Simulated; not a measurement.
# Several settings converged on the (001) slab of TiN (cut from a parent of space group no. 225; 8 atoms in the cell)

```
CELL_PARAMETERS angstrom
      3.01312     0.00000     0.00000
     -3.01312     3.01312     0.00000
      0.00000     0.00000    20.39181
ATOMIC_POSITIONS crystal
  N  0.00000 0.50000 0.44776
  N  0.00000 0.00000 0.34327
  N  0.00000 0.50000 0.65673
  N  0.00000 0.00000 0.55224
  Ti 0.00000 0.00000 0.44776
  Ti 0.00000 0.50000 0.34327
  Ti 0.00000 0.00000 0.65673
  Ti 0.00000 0.50000 0.55224
```

Base method: PBEsol, default PAW files made with PBE (plane waves).

Base settings: basis.ecutwfc = 30.9 Ry; kpoints.mp_grid.grid = 12 12 1; hamiltonian.xc = pbesol; hamiltonian.pseudopotentials = {kind: paw} (the program's default PAW files); scf.occupations.method = fermi_dirac; scf.occupations.width = 0.0073 Ry.

The count of work is k-points × plane waves × bands × iterations; it is no time. Core times come from one kind of shared machine, to one figure; runs under 30 s give none.

**The vacuum**

The mesh stays at the base's, so the ladder's end is converged at best in this setting alone.

Only quantities that move along the ladder and can be compared are tabulated.

```tsv
vacuum between outermost atoms (Å)	free energy less the last step's (meV/atom)	largest difference of a force vector from the last step's (eV/Å)	count of work / last
3.0	-74.19	1.235	0.26
4.0	-18.61	0.762	0.29
5.0	-8.16	0.482	0.31
6.0	-3.66	0.261	0.34
7.0	-1.64	0.125	0.37
8.0	-0.74	0.055	0.39
10.0	-0.17	0.011	0.45
12.0	-0.04	0.002	0.50
14.0	0.00	0.000	0.56
17.0	0.01	0.000	0.65
20.0	0.01	0.000	0.73
25.0	0.01	0.000	0.87
30.0	0.00	0.000	1.0
```

Smallest vacuum between outermost atoms (Å) that holds the free energy within 0.5 meV/atom of the last step, with all finer ones: 10.0; the step before is off by 0.74 meV/atom.

Smallest vacuum between outermost atoms (Å) that holds the forces within 0.005 eV/Å of the last step, with all finer ones: 12.0; the step before is off by 0.011 eV/Å.

**The plane-wave cutoff**

The mesh stays at the base's, so the ladder's end is converged at best in this setting alone.

Only quantities that move along the ladder and can be compared are tabulated.

| basis.ecutwfc | free energy less the last step's (meV/atom) | largest difference of a force vector from the last step's (eV/Å) | count of work / last |
|---|---|---|---|
| 15.4 Ry | 3179.67 | 0.625 | 0.14 |
| 18.4 Ry | 1091.20 | 0.298 | 0.18 |
| 21.7 Ry | 269.52 | 0.102 | 0.23 |
| 26.1 Ry | 30.30 | 0.010 | 0.28 |
| 30.9 Ry | 3.41 | 0.000 | 0.35 |
| 37.1 Ry | 0.68 | 0.000 | 0.47 |
| 46.3 Ry | 0.25 | 0.000 | 0.65 |
| 61.7 Ry | 0.00 | 0.000 | 1.0 |

Coarsest basis.ecutwfc that holds the forces within 0.02 eV/Å of the last step, with all finer ones: 26.1 Ry, at 0.28 of the last step's count of work; the step before is off by 0.10 eV/Å.

Coarsest basis.ecutwfc that holds the free energy within 5 meV/atom of the last step, with all finer ones: 30.9 Ry, at 0.35 of the last step's count of work; the step before is off by 30 meV/atom.

**The depth of the slab**

On a (001) slab of TiN (cut from a parent of space group no. 225; 4 atoms in the cell), and deeper slabs.

Surface energy = (E_slab − N e_bulk)/2A, with e_bulk from the bulk crystal on its finest mesh (511 k-points); errors per atom of slab and bulk, whose meshes differ, grow with N. The bulk cell stands at -11.0 GPa at this level, so the slab is strained in the plane.

The mesh stays at the base's, so the ladder's end is converged at best in this setting alone.

Only quantities that move along the ladder and can be compared are tabulated.

```tsv
atoms	unrelaxed surface energy (J/m²)	count of work / last	core time / last (rough)
4	1.850	0.049	–
8	1.948	0.12	–
12	1.933	0.25	0.2
16	1.926	0.40	0.4
20	1.926	0.57	0.4
24	1.929	0.77	0.6
28	1.927	1.0	1
```

Smallest size that holds the unrelaxed surface energy within 0.05 J/m² of the last step, with all finer ones: 8, at 0.12 of the last step's count of work; the step before is off by 0.077 J/m².

On the base run: the starting cell has typed, rounded lattice constants, without a prior relaxation at this level. The slab is cut from that crystal, and its faces are unrelaxed. Its lattice was rescaled by up to half a per cent. Spin polarisation is off, so a magnetic state, if there is one, cannot be reached. In the base run, forces exceed 1 eV/Å.

Keys are those of the program.
